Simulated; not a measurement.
A periodic model of amorphous C60H16:

```xyz
76
Lattice="8.3286 0.0000 0.0000 0.0000 8.3286 0.0000 0.0000 0.0000 8.3286" Properties=species:S:1:pos:R:3 pbc="T T T"
C      7.9078     0.2759     2.0011
C      7.6946     5.9618     1.2677
C      0.6606     8.0128     1.3274
C      2.3393     3.7842     7.9065
C      0.5532     6.6618     1.0496
C      6.8465     7.8304     2.4952
C      2.2494     5.2168     2.8192
C      6.1361     8.2016     3.7835
C      5.4208     3.1038     4.7695
C      0.9018     4.0239     4.4689
C      5.9591     0.2408     7.6203
C      0.9798     6.4579     7.0540
C      6.5129     1.5605     7.9237
C      3.4199     0.0379     7.1115
C      7.2118     2.1996     0.6650
C      1.2565     1.6699     4.9944
C      6.0713     8.2274     6.1727
C      4.5495     3.3827     3.6850
C      3.9558     2.3908     0.8818
C      8.2365     8.0511     5.4361
C      0.1257     3.9741     2.3181
C      1.8489     2.0356     6.1595
C      2.2492     0.9817     7.1057
C      6.4000     3.8280     7.5002
C      1.4242     4.4117     5.6933
C      6.8344     7.3378     7.2293
C      7.1594     3.6144     0.3653
C      1.0055     4.6563     3.2144
C      1.9161     0.4025     1.0860
C      6.5751     6.5950     1.8356
C      8.2512     7.3540     6.6939
C      2.9692     0.2396     3.2461
C      5.7729     4.9337     6.8885
C      4.4056     5.1792     1.8644
C      1.3524     6.0396     8.3234
C      1.8157     7.9537     3.8181
C      2.7668     2.6234     0.3204
C      7.7721     1.7317     1.8996
C      6.0347     2.5504     7.0388
C      4.2610     0.9400     1.1242
C      5.1371     7.1401     5.8138
C      5.0224     4.3320     2.8398
C      6.9516     0.1257     5.0630
C      5.1906     6.2151     1.4718
C      3.0719     0.3916     1.8889
C      4.4856     0.2900     8.0674
C      7.7842     4.5018     1.2052
C      1.7606     5.8088     6.0055
C      2.0052     1.3833     0.0835
C      1.0722     0.2418     4.7287
C      3.7287     7.3419     6.1766
C      1.8058     3.4433     6.6358
C      2.2637     4.9923     0.3105
C      5.9368     6.2579     6.7698
C      8.3130     2.6501     2.7750
C      5.2101     2.3540     5.8750
C      0.3611     2.6384     4.2509
C      5.3774     6.9564     4.3140
C      3.0035     6.2415     5.7147
C      2.9210     5.1202     1.6283
H      6.3307     3.7030     4.7607
H      3.6151     5.5439     5.1448
H      6.0716     4.5766     2.9933
H      4.4464     6.8154     3.7641
H      4.7528     3.1131     0.9405
H      4.9184     4.6072     6.2973
H      5.4571     0.7250     3.6629
H      4.3408     1.7037     5.9207
H      2.8861     5.4366     3.6602
H      6.0120     6.0830     4.1528
H      3.7108     0.6675     3.9156
H      1.5103     6.9736     3.4720
H      7.7280     2.4990     4.7807
H      5.1897     0.8391     1.6837
H      3.5389     2.9800     3.6434
H      4.7342     6.9569     0.8083
```

All values below come from PBE, scalar-relativistic without spin-orbit coupling (plane waves to 420 eV, PAW).

A CHGNet melt-quench gave the starting glass, which DFT then relaxed. The hot cell started wider than the set density and was brought back towards it in steps. It is the lowest in DFT energy of 2 quenches. It is a model cell: composition and starting density were chosen by hand, and all elements were melted together. No dispersion term was used. A short ab initio anneal came between quench and relaxation. Its density started from a set value of 2.27 and ended at 2.12 g/cm³. The simulated quench (nominally 320 K/ps over its main leg) is rapid and tends to freeze in more defects than a deposited or slowly cooled glass has. A cell of this size samples the disorder only roughly. The volume was held where the preparation left it, at a PBE pressure of 9.9 GPa. Stress components on the final sampling reach 12.9 GPa. On a 2×2×2 Γ-centred mesh force components of up to 0.42 eV/Å stay, since the relaxation ran on one k-point at (1/4, 1/4, 1/4).

Cut-offs for bonds: C-C 1.72 Å, C-H 1.30 Å, H-H 0.90 Å.

Task: Give the coordination numbers, mean bond lengths and angles.

Result: 
| Property | Value |
|---|---|
| Mean coordination of C | 3.13 (52 with 3, 8 with 4) |
| Mean coordination of H | 1.00 (16 with 1) |
| Mean C-C bond | 1.441 Å (spread 0.057 Å, 86 counted) |
| Mean C-H bond | 1.089 Å (spread 0.007 Å, 16 counted) |
| Bond angle at C | mean 116.4°, spread 11.3° |

Task: Which atoms depart from the most common coordination of their element?

Result: C8 has 4 (H67 1.10 Å, C6 1.52 Å, C43 1.54 Å, C58 1.55 Å); C11 has 4 (C13 1.46 Å, C17 1.49 Å, C46 1.54 Å, C26 1.56 Å); C17 has 4 (C43 1.43 Å, C41 1.48 Å, C11 1.49 Å, C26 1.58 Å); C26 has 4 (C54 1.48 Å, C31 1.51 Å, C11 1.56 Å, C17 1.58 Å); C40 has 4 (H74 1.09 Å, C19 1.50 Å, C45 1.52 Å, C46 1.55 Å); C41 has 4 (C51 1.47 Å, C17 1.48 Å, C54 1.53 Å, C58 1.53 Å); C57 has 4 (H73 1.11 Å, C10 1.50 Å, C16 1.51 Å, C55 1.52 Å); C58 has 4 (H64 1.09 Å, H70 1.09 Å, C41 1.53 Å, C8 1.55 Å).
